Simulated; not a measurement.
```xyz
28
Lattice="3.2656 0.0000 0.0000 0.0000 4.6181 0.0000 0.0000 0.0000 23.7275" Properties=species:S:1:pos:R:3 pbc="T T T"
Be     0.0000    -0.2311    -0.1901
S      1.6328     0.9903     0.0365
Be     1.6328     2.1057     1.7890
S      0.0000     3.3160     1.7042
Be     0.0000    -0.2170     3.5047
S      1.6328     0.9940     3.5344
Be     1.6328     2.0967     5.2990
S      0.0000     3.3072     5.2990
Be     0.0000    -0.2170     7.0933
S      1.6328     0.9940     7.0636
Be     1.6328     2.1057     8.8090
S      0.0000     3.3160     8.8938
Be     0.0000    -0.2311    10.7881
S      1.6328     0.9903    10.5616
Zn     1.6328     2.4652    12.2847
O      0.0000     3.6360    12.2122
Zn     0.0000     0.1938    13.8662
O      1.6328     1.3428    13.9318
Zn     1.6328     2.5109    15.5436
O      0.0000     3.6664    15.5145
Zn     0.0000     0.1930    17.1628
O      1.6328     1.3478    17.1628
Zn     1.6328     2.5109    18.7819
O      0.0000     3.6664    18.8110
Zn     0.0000     0.1938    20.4593
O      1.6328     1.3428    20.3937
Zn     1.6328     2.4652    22.0408
O      0.0000     3.6360    22.1133
```

Values marked by level come from PBE (plane waves to 420 eV, PAW); HSE06 (plane waves to 420 eV, PAW). Geometries and values that name no level are of the first. No spin–orbit coupling; PBE gaps are too small against experiment. Its k-point mesh 7×5×1, Fermi–Dirac width 0.01 eV. HSE06 ran on meshes of its own (6×4×6); its edges and gaps are taken over the mesh and over extra points off it, mostly where PBE has its edges.

This cell holds two materials in layers. Name them, and give its gap and band alignment.

A (110) superlattice of 7 layers of BeS and 7 of ZnO (both in the zinc blende type), in-plane lattice that of ZnO; the cell holds Be7S7Zn7O7 (ZnO held in this type, which need not be the stable form). Offsets are the edge of ZnO less that of BeS.
* **strain of bulk BeS held on this lattice, in plane and along the normal**: -5.29 %, then +3.06 %
* **PBE gap of the superlattice over the mesh and listed points off it**: 0.12 eV
* **valence offset, ZnO less BeS (PBE)**: -1.41 eV
* **valence offset, ZnO less BeS (HSE06 edges on the PBE line-up)**: -2.02 eV
